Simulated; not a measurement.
Formation energies of neutral defects against the elements (graphite for carbon, diatomic gases, S8), in zinc-blende ZnS (eV), each at one geometry relaxed with PBE and evaluated with PBE, r2SCAN. Set-up: 64-site cell; 2×2×2 shifted k-points; charged states image-corrected; no spin–orbit coupling; no Hubbard U; energies good to tenths of an eV; flagged in the runs: for some of the defects a strain field that reaches the edge of the cell. The rows are drawn at random from this host's settled ones; left out are rows whose spin state changes with the functional.

```tsv
defect	x: PBE (eV)	y: r2SCAN (eV)
Mg on the Zn site	-1.13	-1.31
O on the S site	-0.54	-0.26
Fe on the Zn site	1.46	1.15
Sn on the Zn site	2.21	2.38
Au on the Zn site	2.81	3.11
S vacancy	3.62	4.37
Cd on the Zn site	0.49	?
```

Q: Fit a straight line to the 6 complete rows and predict the last.

A: Means: x = 1.405, y = 1.573; Sxx = 17.7405, Sxy = 19.8548. Slope 19.8548 / 17.7405 = 1.12, intercept 1.573 − 1.12 × 1.405 = -0.00 eV; the rows scatter by 0.34 eV about the line, and R² = 0.98. Prediction: -0.00 + 1.12 × 0.49 = 0.55 eV. The calculation gave 0.38 eV, 0.17 eV below the line, within its scatter.
